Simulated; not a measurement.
This input is the reference run, CdS in the wurtzite structure (space group P6_3mc, No. 186), computed with PBE/PAW, spin-orbit coupling left out:

Input:
```yaml
crystal:
  lattice:
    - [4.1962483534, 0, 0]
    - [-2.0981241767, 3.6340576747, 0]
    - [0, 0, 6.8295171057]
  atoms:
    - { symbol: Cd, position: [0.6666666667, 0.3333333333, 0.4997682887] }
    - { symbol: Cd, position: [0.3333333333, 0.6666666667, 0.9997682887] }
    - { symbol: S, position: [0.6666666667, 0.3333333333, 0.1232317113] }
    - { symbol: S, position: [0.3333333333, 0.6666666667, 0.6232317113] }
basis: { ecutwfc: 420, ecutrho_ratio: 4, xc_grid: 2, fft_grid_basis: typed }
kpoints: { mp_grid: { grid: [9, 9, 5] } }
hamiltonian:
  xc: pbe
  dispersion: none
  pseudopotentials: { kind: paw }
scf: { occupations: { method: fermi_dirac, width: 0.05 }, convergence: { dr2_threshold: 0.0000000004 } }
output: { forces: true, stress: true }
checkpoint: { write: state.ck, write_every: 1000 }
```

Q: Write the input for this change: tensor shear ε_xz = +1.00 % (engineering shear γ = 0.0200), atoms relaxed at fixed cell.

A: 
Input:
```yaml
crystal:
  lattice:
    - [4.1962483534, 0, 0.0419624835]
    - [-2.0981241767, 3.6340576747, -0.0209812418]
    - [0.0682951711, 0, 6.8295171057]
  atoms:
    - { symbol: Cd, position: [0.6666666667, 0.3333333333, 0.4997682887] }
    - { symbol: Cd, position: [0.3333333333, 0.6666666667, 0.9997682887] }
    - { symbol: S, position: [0.6666666667, 0.3333333333, 0.1232317113] }
    - { symbol: S, position: [0.3333333333, 0.6666666667, 0.6232317113] }
basis: { ecutwfc: 420, ecutrho_ratio: 4, xc_grid: 2, fft_grid_basis: typed }
kpoints: { mp_grid: { grid: [9, 9, 5] } }
hamiltonian:
  xc: pbe
  dispersion: none
  pseudopotentials: { kind: paw }
scf: { occupations: { method: fermi_dirac, width: 0.05 }, convergence: { dr2_threshold: 0.0000000004 } }
relax: { f_tol: 0.005, max_steps: 50 }
output: { forces: true, stress: true }
checkpoint: { write: state.ck, write_every: 1000 }
```
This is the input that was run.

The cells carry an imposed strain or load. No phonon test of stability was made.
